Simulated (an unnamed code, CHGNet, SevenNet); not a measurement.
# How the equilibrium volume per atom of NaOH (P2₁/m, No. 11; start mp-23940) moves with the method

No measured value is used here.

```
level (code)              value (Å³/atom)
------------------------  ---------------
CHGNet 0.3.0 (CHGNet)               11.28
SevenNet-0 (SevenNet)               11.27
SevenNet-l3i5 (SevenNet)            11.34
LDA (unnamed code)                          ___
PBE (unnamed code)                          ___
PBEsol (unnamed code)                     10.42
PBE-D4 (unnamed code)                     10.86
```

Task: Fill in the missing entries.

Result: 
- LDA (unnamed code), value (Å³/atom): 9.54
- PBE (unnamed code), value (Å³/atom): 11.37

CHGNet 0.3.0, SevenNet-0, SevenNet-l3i5, LDA, PBE, PBEsol, PBE-D4: the relaxation could not lower the start's symmetry, so the cell can be a saddle point above a distorted one. The unnamed code's density-functional and Hartree–Fock values are scalar-relativistic unless marked +SOC, with PAW data made under PBE.

Machine-learned potentials (CHGNet 0.3.0, SevenNet-0, SevenNet-l3i5) are trained on DFT data, which may include these solids.

A start named mp-… is a Materials Project structure, which can be a computed phase never made.
